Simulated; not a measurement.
Start of a relaxation of (Zn,Mg,Cd)O alloy cell Cd5Mg6Zn5O16 (wurtzite start), prepared with a machine-learned potential:

```xyz
32
Lattice="6.8476 0.0012 -0.0001 -3.4228 5.9291 0.0007 -0.0002 0.0011 10.8249" Properties=species:S:1:pos:R:3 pbc="T T T"
Mg     0.0137     1.9858    -0.0354
Zn     0.0415     2.0065     5.4010
Zn    -1.7157     4.9557    -0.0349
Cd    -1.7017     4.9404     5.4085
Mg     3.3925     1.9659    -0.0243
Cd     3.3901     1.9958     5.4268
Mg     1.6882     4.9223    -0.0392
Cd     1.7047     4.9012     5.4218
Zn     1.7070     1.0027     2.5821
Mg     1.7036     0.9755     8.1793
Zn     0.0104     3.9437     2.5705
Zn    -0.0137     3.9403     8.1899
Cd     5.1405     0.9902     2.5866
Cd     5.1584     1.0110     8.1757
Mg     3.4283     3.9577     2.5354
Mg     3.4528     3.9558     8.2493
O      0.1183     2.0436     1.9298
O      0.1436     2.0442     7.4584
O     -1.7042     4.9492     1.9944
O     -1.7217     4.9400     7.6680
O      3.3022     2.0458     1.9577
O      3.2957     2.0578     7.6677
O      1.7122     4.8038     1.9484
O      1.7315     4.7954     7.6713
O      1.5896     1.0504     4.6080
O      1.6959     0.9986    10.1773
O     -0.0060     3.8149     4.5935
O     -0.0067     3.9426    10.1984
O      5.2632     1.0632     4.8469
O      5.1316     0.9917    10.4086
O      3.4332     3.9609     4.5045
O      3.4162     3.9496    10.2437
```

Level of theory: PBE (plane waves to 420 eV, PAW). No spin–orbit coupling. Its k-point mesh 4×4×2, Fermi–Dirac width 0.01 eV.

Held fixed: nothing of the cell; free forces relaxed under 0.03 eV/Å.

Task: What does it relax into, and how much energy is released?

Result: The energy falls by 0.049 eV, and the end has space group P1.

```xyz
32
Lattice="6.7947 0.0080 0.0012 -3.3904 5.8769 0.0055 0.0020 0.0111 10.8841" Properties=species:S:1:pos:R:3 pbc="T T T"
Mg     0.0039     1.9631    -0.0147
Zn     0.0502     1.9948     5.4141
Zn    -1.6980     4.9152    -0.0254
Cd    -1.6923     4.8951     5.4613
Mg     3.3663     1.9495    -0.0207
Cd     3.3412     2.0012     5.4786
Mg     1.6759     4.8867    -0.0317
Cd     1.6933     4.8335     5.4883
Zn     1.6923     0.9912     2.6001
Mg     1.7113     0.9945     8.2325
Zn     0.0051     3.9153     2.5922
Zn     0.0014     3.9194     8.2451
Cd     5.0982     0.9840     2.6680
Cd     5.1629     1.0329     8.1924
Mg     3.3925     3.9228     2.5477
Mg     3.4404     3.9362     8.3182
O      0.1060     2.0229     1.9497
O      0.1771     2.0534     7.4610
O     -1.6941     4.9055     2.0018
O     -1.6959     4.9155     7.7061
O      3.2838     2.0186     1.9623
O      3.2958     2.0586     7.7075
O      1.6907     4.7777     1.9539
O      1.7383     4.7687     7.7145
O      1.5869     1.0340     4.6133
O      1.6755     1.0048    10.2282
O     -0.0101     3.7983     4.6037
O     -0.0099     3.9146    10.2542
O      5.2086     1.0497     4.9004
O      5.0948     0.9981    10.4290
O      3.4125     3.9393     4.5138
O      3.3927     3.9293    10.3108
```
